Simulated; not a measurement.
System: MgO2H2 (P-3m1, No. 164). Method: BLYP (plane waves, PAW).

Input file:

Input:
```yaml
crystal:
  lattice:
    - [1.6045956102, -2.7792411225, 0.0]
    - [1.6045956102, 2.7792411225, 0.0]
    - [0.0, 0.0, 5.0989462093]
  atoms:
    - { symbol: Mg, position: [0.0, 0.0, 0.0] }
    - { symbol: H, position: [0.3333333333, 0.6666666667, 0.3934599597] }
    - { symbol: H, position: [0.6666666667, 0.3333333333, 0.6065400403] }
    - { symbol: O, position: [0.3333333333, 0.6666666667, 0.2040738369] }
    - { symbol: O, position: [0.6666666667, 0.3333333333, 0.7959261631] }
basis:
  ecutwfc: 520
  ecutrho_ratio: 4
  xc_grid: 2
kpoints:
  mp_grid: { grid: [12, 12, 8] }
  band_path:
    path:
      - [0.0, 0.0, 0.0]
      - [0.045455, 0.0, 0.0]
      - [0.090909, 0.0, 0.0]
      - [0.136364, 0.0, 0.0]
      - [0.181818, 0.0, 0.0]
      - [0.227273, 0.0, 0.0]
      - [0.272727, 0.0, 0.0]
      - [0.318182, 0.0, 0.0]
      - [0.363636, 0.0, 0.0]
      - [0.409091, 0.0, 0.0]
      - [0.454545, 0.0, 0.0]
      - [0.5, 0.0, 0.0]
      - [0.472222, 0.055556, 0.0]
      - [0.444444, 0.111111, 0.0]
      - [0.416667, 0.166667, 0.0]
      - [0.388889, 0.222222, 0.0]
      - [0.361111, 0.277778, 0.0]
      - [0.333333, 0.333333, 0.0]
      - [0.307692, 0.307692, 0.0]
      - [0.282051, 0.282051, 0.0]
      - [0.25641, 0.25641, 0.0]
      - [0.230769, 0.230769, 0.0]
      - [0.205128, 0.205128, 0.0]
      - [0.179487, 0.179487, 0.0]
      - [0.153846, 0.153846, 0.0]
      - [0.128205, 0.128205, 0.0]
      - [0.102564, 0.102564, 0.0]
      - [0.076923, 0.076923, 0.0]
      - [0.051282, 0.051282, 0.0]
      - [0.025641, 0.025641, 0.0]
      - [0.0, 0.0, 0.1]
      - [0.0, 0.0, 0.2]
      - [0.0, 0.0, 0.3]
      - [0.0, 0.0, 0.4]
      - [0.0, 0.0, 0.5]
      - [0.045455, 0.0, 0.5]
      - [0.090909, 0.0, 0.5]
      - [0.136364, 0.0, 0.5]
      - [0.181818, 0.0, 0.5]
      - [0.227273, 0.0, 0.5]
      - [0.272727, 0.0, 0.5]
      - [0.318182, 0.0, 0.5]
      - [0.363636, 0.0, 0.5]
      - [0.409091, 0.0, 0.5]
      - [0.454545, 0.0, 0.5]
      - [0.5, 0.0, 0.5]
      - [0.472222, 0.055556, 0.5]
      - [0.444444, 0.111111, 0.5]
      - [0.416667, 0.166667, 0.5]
      - [0.388889, 0.222222, 0.5]
      - [0.361111, 0.277778, 0.5]
      - [0.333333, 0.333333, 0.5]
      - [0.307692, 0.307692, 0.5]
      - [0.282051, 0.282051, 0.5]
      - [0.25641, 0.25641, 0.5]
      - [0.230769, 0.230769, 0.5]
      - [0.205128, 0.205128, 0.5]
      - [0.179487, 0.179487, 0.5]
      - [0.153846, 0.153846, 0.5]
      - [0.128205, 0.128205, 0.5]
      - [0.102564, 0.102564, 0.5]
      - [0.076923, 0.076923, 0.5]
      - [0.051282, 0.051282, 0.5]
      - [0.025641, 0.025641, 0.5]
      - [0.5, 0.0, 0.4]
      - [0.5, 0.0, 0.3]
      - [0.5, 0.0, 0.2]
      - [0.5, 0.0, 0.1]
      - [0.333333, 0.333333, 0.4]
      - [0.333333, 0.333333, 0.3]
      - [0.333333, 0.333333, 0.2]
      - [0.333333, 0.333333, 0.1]
    npoints: 1
hamiltonian:
  xc: blyp
  dispersion: none
  pseudopotentials: { kind: paw }
scf:
  occupations: { method: fermi_dirac, width: 0.01 }
  convergence: { dr2_threshold: 0.0000000005 }
output:
  forces: true
  stress: true
  eigenvalues: true
  write_bands: true
```

The run printed, among other lines:

```
Crystal: 5 atoms, lattice volume = 45.478 Å³
Basis set: ecut = 520 eV, 1225 PW (Γ), exchange–correlation on 48×48×80 points (8 copies of the dense FFT grid, shifted against one another)
Bands: 17, of which v1, the nominal top of the filled ones, is band 12 counted from 1 (11 counted from 0)
Symmetry: 12 space group operations
Space group: P-3m1 (ITA 164), of the structure as read, at distance tolerance 3.6e-5 Å
k-points: 131 of 1152
Functional: x = b88, c = lyp
SCF iter   1: F=—  HF=-3101.611518 eV  |F-HF|=—  |Δ(HF+E_count)|=         —  Δρ=1.11e-2  dr2=2.67e-2
SCF iter   2: F=—  HF=-3101.296803 eV  |F-HF|=—  |Δ(HF+E_count)|=   3.15e-1  Δρ=2.93e-3  dr2=4.06e-3
  ...
SCF iter   8: F=—  HF=-3101.303157 eV  |F-HF|=—  |Δ(HF+E_count)|=   9.13e-9  Δρ=1.41e-6  dr2=8.39e-10
SCF iter   9: F=-3101.303157 eV  HF=-3101.303157 eV  |F-HF|=3.05e-11  |Δ(HF+E_count)|=  1.32e-10  Δρ=3.64e-7  dr2=5.33e-11
SCF 1 converged in 9 iterations: F = -3101.303157 eV  dr2 = 5.33e-11
SCF converged after 9 iterations
Free energy (F): -3101.303157 eV
Internal energy: -3101.303157 eV  (E = F + TS)
E sigma→0 (E₀):  -3101.303157 eV
Fermi energy:    4.470647 eV
--- Forces (eV/Å), atoms counted from 1 ---
  atom   1  Mg     0.00000000     0.00000000     0.00000000
  atom   2  H     -0.00000000     0.00000000    -0.00003886
  atom   3  H      0.00000000    -0.00000000     0.00003886
  atom   4  O     -0.00000000     0.00000000    -0.00026844
  atom   5  O      0.00000000    -0.00000000     0.00026844
--- Stress (GPa, compression-positive) ---
       -0.000804       0.000000      -0.000000
        0.000000      -0.000804      -0.000000
       -0.000000       0.000000      -0.002247
  P = ⅓ Tr σ = -0.0013 GPa (-0.013 kbar)
```

The PAW data were made under PBE.

Note: the cell is over a tenth larger than the published one: this is brucite, a layered crystal, and BLYP without a dispersion correction binds its layers too weakly.

The program is a quantum-chemistry and plane-wave code.
